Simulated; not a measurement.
# CdS: response to strain

The parent structure is CdS in the zinc blende structure (space group F-43m, No. 216; a = 5.927 Å). Axes: x, y, z lie along the cube axes.

Strains are applied to the cell and any free atomic positions relax; under biaxial strain the out-of-plane vector relaxes too.

Computed with plane-wave PAW DFT at the PBE level (unnamed code 420 eV), no spin-orbit coupling, earlier PAW set.

```csv
variant,volume per atom,band gap
base,26.03 Å³,1.04 eV
"biaxial strain −1.57 %, plane normal [001], relaxed out of plane",25.77 Å³,(withheld)
"biaxial strain −0.91 %, plane normal [001], relaxed out of plane",25.88 Å³,(withheld)
"biaxial strain +3.14 %, plane normal [001], relaxed out of plane",26.42 Å³,(withheld)
"biaxial strain +3.00 %, plane normal [110], relaxed out of plane",26.89 Å³,0.81 eV
isotropic strain −0.73 %,25.46 Å³,(withheld)
```

Problem. What belongs in the blanks?

Solution. 
- biaxial strain −1.57 %, plane normal [001], relaxed out of plane, band gap: 1.02 eV
- biaxial strain −0.91 %, plane normal [001], relaxed out of plane, band gap: 1.03 eV
- biaxial strain +3.14 %, plane normal [001], relaxed out of plane, band gap: 0.87 eV
- isotropic strain −0.73 %, band gap: 1.09 eV

A biaxial case was relaxed in a doubled cell and then solved in the primitive one. No phonon test of stability was made.
